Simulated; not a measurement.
Start from BaTe in the rock salt structure (space group Fm-3m, No. 225; a = 7.064 Å). Axes: x, y, z lie along the cube axes.

All numbers come from DFT with PBE, PAW potentials and a 420 eV plane-wave cutoff, no spin-orbit coupling.

Base values:

```
Property               Value
-------------------  -------
Band gap             1.66 eV
Smallest direct gap  2.01 eV
```

It is then changed as follows: biaxial strain −2.00 %, plane normal [001], relaxed out of plane (Cartesian); in-plane vectors clamped, the third vector and the atoms free.

Q: What does the calculation give for the band gap after the change?

A: The band gap falls by 0.09 eV, from 1.66 eV to 1.57 eV.

Q: Predict the new smallest direct gap.

A: The smallest direct gap drops by 0.11 eV, from 2.01 eV to 1.90 eV.

Spin-orbit coupling, missing from the scalar runs, can matter with Te. No phonon test of stability was made.
